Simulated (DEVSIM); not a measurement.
System: TiN/Ta2O5/SiO2/p-Si capacitor, at 300 K.

```csv
layer (left to right),material,thickness (nm),Na (cm⁻³)
1,Ta2O5,2.20,-
2,SiO2,0.640,-
3,Si,15000,1.5e15
```

Metal gate on the left, work function 4.7 eV. Fixed charge at the semiconductor interface 3.9e10 cm⁻² (in units of +e); interface traps 3e11 cm⁻² eV⁻¹, uniform in energy, neutral level at 0.5 of the gap above the valence band.

This is a model device: material constants are rounded textbook-type values typed into the input, and sizes, dopings and lifetimes were drawn at random. Values at 300 K.

```tsv
parameter	Ta2O5	SiO2	Si
gap (eV)	4.4	9	1.124
affinity (eV)	3.3	0.9	4.05
permittivity	24	3.9	11.7
Nc (cm⁻³)	-	-	2.86e19
Nv (cm⁻³)	-	-	3.1e19
```

Simulated with DEVSIM: 1D Poisson equation in equilibrium, Boltzmann statistics, complete ionisation; no quantum confinement or tunnelling. Metal contacts follow the ideal Schottky-Mott rule: no Fermi-level pinning, no interface dipoles.

**Question.** Give the band bending (positive: bands bend down) and minority sheet density.

**Answer.** 
```
Vg (V)  ψs (V)  minority carriers (cm⁻²)
------  ------  ------------------------
-0.6    -0.247                     < 1e8
-0.3    -0.072                     < 1e8
0        0.217                     < 1e8
0.3      0.512                     < 1e8
0.6      0.783                    5.1e11
```
